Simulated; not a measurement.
Start of a relaxation of Ga(As,Sb) alloy cell Ga8As5Sb3 (zinc blende start), prepared with a machine-learned potential:

```xyz
16
Lattice="-0.0008 5.9263 5.9263 5.9263 -0.0008 5.9263 5.9263 5.9263 -0.0008" Properties=species:S:1:pos:R:3 pbc="T T T"
Ga    -0.0574    -0.0574    -0.0741
Ga     3.0291     3.0291     0.0656
Ga     3.0933     0.0057     2.9692
Ga     5.8689     2.8887     2.9053
Ga     0.0057     3.0933     2.9692
Ga     2.8887     5.8689     2.9054
Ga     2.9541     2.9541     5.9176
Ga     5.9320     5.9320     6.0561
Sb     1.4592     1.4592     1.4799
As     4.4615     4.4615     1.4979
As     4.4464     1.5019     4.4654
Sb     7.3856     4.4427     4.4220
As     1.5019     4.4464     4.4654
Sb     4.4427     7.3856     4.4220
As     4.4198     4.4198     7.3833
As     7.4282     7.4282     7.4092
```

Computed with PBE (plane waves to 420 eV, PAW). No spin–orbit coupling. Its k-point mesh 4×4×4, Fermi–Dirac width 0.01 eV.

Held fixed: nothing of the cell; free forces relaxed under 0.03 eV/Å.

What does it relax into, and how much energy is released?

The energy falls by 0.057 eV, and the end has space group R3m, which the start had and the run cannot lower.

```xyz
16
Lattice="0.0021 5.9295 5.9295 5.9295 0.0021 5.9295 5.9295 5.9295 0.0021" Properties=species:S:1:pos:R:3 pbc="T T T"
Ga    -0.0491    -0.0491    -0.0604
Ga     3.0278     3.0278     0.0641
Ga     3.0762     0.0010     2.9647
Ga     5.8804     2.9054     2.9167
Ga     0.0010     3.0762     2.9647
Ga     2.9054     5.8804     2.9167
Ga     2.9552     2.9552     5.9190
Ga     5.9305     5.9305     6.0420
Sb     1.4839     1.4839     1.4823
As     4.4527     4.4527     1.4890
As     4.4490     1.4767     4.4405
Sb     7.4135     4.4481     4.4497
As     1.4767     4.4490     4.4405
Sb     4.4481     7.4135     4.4497
As     4.4480     4.4480     7.4117
As     7.4063     7.4063     7.4148
```
